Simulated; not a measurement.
Start of a relaxation of rock-salt TaN (1 1 0) on diamond (1 1 0) (film strained to the substrate, faces as cut), prepared with a machine-learned potential:

```xyz
96
Lattice="6.1861 0.0000 -0.0006 0.0000 4.3742 0.0054 1.0287 -2.1551 25.8249" Properties=species:S:1:pos:R:3 pbc="T T T"
C      5.6601     2.5894     2.2622
C      1.5243     1.1283     2.2792
C      3.5927     4.0300     2.2813
C      6.1729     1.1368     2.2746
C      2.0526     4.0455     2.2843
C      4.1055     2.5776     2.2636
C      1.4912     3.2990     1.0818
C      3.5517     1.7866     1.0830
C      5.6248     0.3524     1.0764
C      2.0717     1.8948     1.0623
C      4.1365     0.4459     1.0984
C      6.2408     3.3991     1.1140
C      3.5967    -0.3461     4.8186
C      5.6585     2.5735     4.8212
C      1.5352     1.1154     4.8175
C      4.1110     2.5690     4.8206
C      6.1739     1.1148     4.8195
C      2.0495    -0.3453     4.8189
C      5.6599     0.3975     3.5521
C      1.5336     3.3096     3.5601
C      3.5983     1.8483     3.5527
C      6.1691     3.3058     3.5597
C      2.0474     1.8494     3.5541
C      4.1089     0.3830     3.5562
C      1.5356     1.1018     7.3439
C      3.5977    -0.3565     7.3422
C      5.6597     2.5601     7.3460
C      2.0509    -0.3564     7.3431
C      4.1129     2.5595     7.3457
C      6.1750     1.1018     7.3450
C      3.5969     1.8357     6.0816
C      5.6591     0.3789     6.0805
C      1.5347     3.2946     6.0849
C      4.1128     0.3781     6.0816
C      6.1745     3.2955     6.0852
C      2.0506     1.8370     6.0826
C      5.6601     2.5483     9.8720
C      1.5359     1.0912     9.8689
C      3.5980    -0.3672     9.8663
C      6.1757     1.0905     9.8712
C      2.0519    -0.3664     9.8678
C      4.1139     2.5495     9.8702
C      1.5360     3.2834     8.6097
C      3.5980     1.8253     8.6069
C      5.6602     0.3672     8.6065
C      2.0513     1.8252     8.6081
C      4.1135     0.3671     8.6062
C      6.1754     3.2830     8.6109
C      3.5978    -0.3752    12.3899
C      5.6647     2.5404    12.4005
C      1.5372     1.0874    12.3941
C      4.1121     2.5396    12.3934
C      6.1743     1.0753    12.4009
C      2.0482    -0.3767    12.3919
C      5.6605     0.3562    11.1328
C      1.5362     3.2748    11.1335
C      3.5988     1.8166    11.1304
C      6.1756     3.2713    11.1361
C      2.0513     1.8165    11.1314
C      4.1129     0.3564    11.1300
C      1.5028     1.0242    14.8536
C      3.5750    -0.4026    14.8825
C      5.6025     2.4575    14.8634
C      2.1105    -0.3073    14.8459
C      4.1497     2.5631    14.8661
C      6.1820     1.1038    14.8975
C      3.5881     1.8072    13.6632
C      5.6568     0.3359    13.6769
C      1.5413    -1.1033    13.6856
C      4.1186     0.3519    13.6632
C      6.1748    -1.1169    13.6913
C      2.0471     1.8171    13.6702
N      4.2384    -1.1747    17.2557
N      1.1478    -1.2239    17.1623
N      2.7749     0.9591    18.3566
N      5.6783     0.9755    18.3181
N      1.1173    -1.2646    20.2222
N      4.2596    -1.2814    20.1884
N      5.8225     0.8426    21.5294
N      2.6475     0.8447    21.5260
N      4.1592    -1.3976    23.4123
N      1.2375    -1.3722    23.3649
N      2.7240     0.7061    24.4820
N      5.7838     0.8490    24.5518
Ta     2.6707    -1.2333    18.5087
Ta     5.7976    -1.2238    18.5172
Ta     4.3394     1.0463    16.5730
Ta     1.1353     0.9977    16.9485
Ta     5.7330    -1.3565    21.8024
Ta     2.6936    -1.3656    21.6733
Ta     1.1190     0.9512    19.9595
Ta     4.2175     0.9131    20.0532
Ta     2.6883    -1.5312    25.0884
Ta     5.8434    -1.3210    24.8805
Ta     4.2666     0.8100    23.1950
Ta     1.1489     0.8299    23.2394
```

Calculation: PBE (plane waves to 420 eV, PAW). Scalar-relativistic, without spin–orbit coupling; the runs are not spin-polarised. Its k-point mesh 4×6×1, Fermi–Dirac width 0.05 eV.

Held fixed: cell quantities a, b, gamma; free forces relaxed under 0.04 eV/Å.

### Question
What does it relax into, and how much energy is released?

### Answer
The energy falls by 2.172 eV, and the end has space group P1.

```xyz
96
Lattice="6.1826 -0.0003 0.2095 0.0000 4.3742 0.0059 1.9050 -2.1525 26.0556" Properties=species:S:1:pos:R:3 pbc="T T T"
C      6.1290     2.5711     2.5102
C      2.0305     1.1468     2.3870
C      4.0830     4.0344     2.4853
C      6.6786     1.1579     2.5598
C      2.5570     4.0774     2.4189
C      4.6018     2.6006     2.4695
C      2.0401     3.3543     1.1591
C      4.0956     1.8005     1.2997
C      6.1774     0.3768     1.3073
C      2.5851     1.8835     1.1037
C      4.6550     0.4198     1.3328
C      6.7798     3.4484     1.4974
C      4.0047    -0.3213     5.0024
C      6.0636     2.5947     5.0676
C      1.9440     1.1401     4.9238
C      4.5194     2.5948     5.0171
C      6.5815     1.1401     5.0858
C      2.4593    -0.3167     4.9440
C      6.1074     0.4121     3.8039
C      1.9867     3.3321     3.6658
C      4.0470     1.8623     3.7393
C      6.6280     3.3358     3.8302
C      2.5046     1.8760     3.6743
C      4.5584     0.4040     3.7626
C      1.8589     1.1359     7.4511
C      3.9196    -0.3233     7.5235
C      5.9800     2.5928     7.5944
C      2.3740    -0.3221     7.4683
C      4.4347     2.5929     7.5429
C      6.4960     1.1354     7.6101
C      3.9622     1.8646     6.2623
C      6.0229     0.4080     6.3301
C      1.9009     3.3251     6.1930
C      4.4768     0.4067     6.2808
C      6.5391     3.3256     6.3504
C      2.4167     1.8671     6.2064
C      5.8945     2.5883    10.1199
C      1.7743     1.1332     9.9740
C      3.8344    -0.3272    10.0485
C      6.4108     1.1316    10.1343
C      2.2889    -0.3246     9.9925
C      4.3502     2.5890    10.0677
C      1.8164     3.3213     8.7179
C      3.8772     1.8620     8.7865
C      5.9377     0.4042     8.8542
C      2.3316     1.8633     8.7314
C      4.3922     0.4040     8.8038
C      6.4536     3.3211     8.8758
C      3.7465    -0.3361    12.5805
C      5.8055     2.5779    12.6400
C      1.6926     1.1361    12.4922
C      4.2644     2.5822    12.5949
C      6.3263     1.1276    12.6606
C      2.2042    -0.3222    12.5154
C      5.8521     0.3995    11.3786
C      1.7316     3.3193    11.2437
C      3.7918     1.8566    11.3108
C      6.3701     3.3193    11.4027
C      2.2464     1.8613    11.2524
C      4.3071     0.3998    11.3310
C      1.5963     1.1202    14.9215
C      3.6658    -0.3430    15.1513
C      5.6531     2.4651    14.9712
C      2.1557    -0.2603    14.9547
C      4.2106     2.5599    15.1026
C      6.2563     1.1629    15.1572
C      3.6942     1.8368    13.8413
C      5.7550     0.3816    13.9045
C      1.6492    -1.0604    13.7854
C      4.2204     0.3932    13.8677
C      6.3049    -1.0313    13.9543
C      2.1683     1.8802    13.7754
N      5.1246    -1.2738    17.4746
N      1.8851    -1.4540    17.3847
N      3.4072     0.7950    18.8103
N      6.5897     0.8074    18.7061
N      1.9199    -1.3543    20.2528
N      4.7584    -1.3954    20.4501
N      6.2329     0.7417    22.0579
N      3.3937     0.7835    21.8603
N      4.7443    -1.4078    23.4996
N      1.5615    -1.4197    23.6050
N      3.0274     0.6619    24.8379
N      6.2663     0.8403    24.9256
Ta     3.4597    -1.3882    18.6003
Ta     6.5216    -1.3939    18.9261
Ta     4.7987     0.9587    16.9157
Ta     2.0419     0.6766    16.9347
Ta     6.3885    -1.4463    21.9602
Ta     3.1045    -1.4056    22.0027
Ta     1.7631     0.8338    20.3504
Ta     5.0465     0.7935    20.3087
Ta     3.3539    -1.5714    25.3959
Ta     6.1084    -1.2898    25.3775
Ta     4.6917     0.7752    23.7109
Ta     1.6304     0.7819    23.3853
```
